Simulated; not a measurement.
# By hand: energy of one form of RuSi over another

Consider the energy of one form of RuSi over another. The value is E(A) − E(B), in meV per atom.

A: RuSi (CsCl type, Pm-3m), 2 atoms in the cell; this is a cell whose start was taken from, or built on, an entry of a structure database, and that this text hasn't matched to a measured one; spin state with PBE: run without spin.
```xyz
2
Lattice="2.9367 0.0000 0.0000 0.0000 2.9367 0.0000 0.0000 0.0000 2.9367" Properties=species:S:1:pos:R:3 pbc="T T T"
Si     1.4683     1.4683     1.4683
Ru     0.0000     0.0000     0.0000
```

B: RuSi (P2₁3), 8 atoms in the cell; spin state with PBE: run without spin.
```
CELL_PARAMETERS angstrom
      4.73665     0.00000     0.00000
      0.00000     4.73665     0.00000
      0.00000     0.00000     4.73665
ATOMIC_POSITIONS crystal
  Si 0.16251 0.33749 0.66251
  Si 0.33749 0.66251 0.16251
  Si 0.66251 0.16251 0.33749
  Si 0.83749 0.83749 0.83749
  Ru 0.87098 0.62902 0.37098
  Ru 0.62902 0.37098 0.87098
  Ru 0.37098 0.87098 0.62902
  Ru 0.12902 0.12902 0.12902
```

Setting: static, neutral cells (PAW) whose structures rest at the PBE level. The program runs with its PAW set soft_1. Other levels take these structures. The lattices are those relaxed with PBE, so at other levels the solids can be strained. A dispersion term (D3(BJ), or D4 for r2SCAN) was computed beside these levels and is taken off wherever the name lacks it. Space groups of crystals are read within 0.01 Å.

Total energies of the cells in eV, at zero smearing width. They compare only within one column; the weights balance every element.

```tsv
cell	atoms	weight	r2SCAN
A: RuSi (CsCl type)	2	+4	-6531.08883
B: RuSi (P2₁3)	8	−1	-26124.46888
```

r2SCAN: 4 × (-6531.08883) − (-26124.46888) = 0.114 eV; dividing by 8 atoms gives 14 meV/atom.

What follows from the r2SCAN value: Against the thermal energy at 300 K, k_BT = 25.9 meV, the difference of 14.2 meV per atom is 0.55 k_BT. To turn the order at 1000 K, where k_BT = 86.2 meV, the higher one would need 0.16 k_B per atom more entropy.
